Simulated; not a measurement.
Take ZnO in the wurtzite structure (space group P6_3mc, No. 186; a = 3.2300 Å, c = 5.2144 Å) as the base. Axes: x lies along a and z along c of the hexagonal cell.

Level of theory: PBEsol (PAW; 420 eV plane waves; no SOC).

Perturbation: every lattice vector is stretched by 1.80 %, atoms relaxed at fixed cell.

Problem. Predict the stress tensor and what it implies for the stiffness.

Solution. Stress of the strained cell less that of the base (GPa, compression positive):
```
  -6.90    0.00    0.00
   0.00   -6.90    0.00
   0.00    0.00   -6.85
```

Then B = −ΔP/(ΔV/V₀) with ΔV/V₀ = 0.0550 gives secant stiffness values (nonlinear terms included at this strain): B (at held cell shape, above the free-shape value) ≈ 125 GPa.

As a check, the harmonic strain energy −½ V₀ Δσ:ε is 14 meV/atom; the computed energy rise is 15 meV/atom.

No phonon test of stability was made.
